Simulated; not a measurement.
Base system: a 12-atom supercell of Nb in the bcc (W type) structure (space group Im-3m, No. 229; a = 3.3096 Å) at its relaxed geometry.

(Cell as relaxed with PBE.)

Levels (PAW): PBE (420 eV, no spin-orbit coupling); r2SCAN (500 eV, no spin-orbit coupling).

Each level relaxes its own structure.

The change: a neutral H interstitial (started 1.74 Å from the nearest host atom), atoms relaxed at fixed cell, starting from a slightly rattled geometry.

```tsv
quantity	PBE	r2SCAN
pressure	2.9 GPa	(withheld)
largest displacement of a host atom from its site in the perfect cell	0.07 Å	(withheld)
final site of the added atom	4 Nb at 1.91 Å	(withheld)
```

Q: Given the PBE results, estimate those of r2SCAN.

A: 
- pressure, r2SCAN: 3.0 GPa
- largest displacement of a host atom from its site in the perfect cell, r2SCAN: 0.07 Å
- final site of the added atom, r2SCAN: 4 Nb at 1.91 Å

The pressures differ by less than the k-mesh can resolve: on the same 7×7×5 mesh, the perfect supercell already shows 0.24 GPa with PBE and 0.32 GPa with r2SCAN, though its cell was relaxed to zero pressure on a denser mesh. The two levels agree on the largest displacement of a host atom from its site in the perfect cell and final site of the added atom. Neither level is exact; r2SCAN is the comparison here, not a measurement.

The cell is small, so the values are those of an ordered compound at a high defect concentration; dilute-limit values will differ. All final runs are without spin polarisation. An odd electron count without spin: Nb12H.
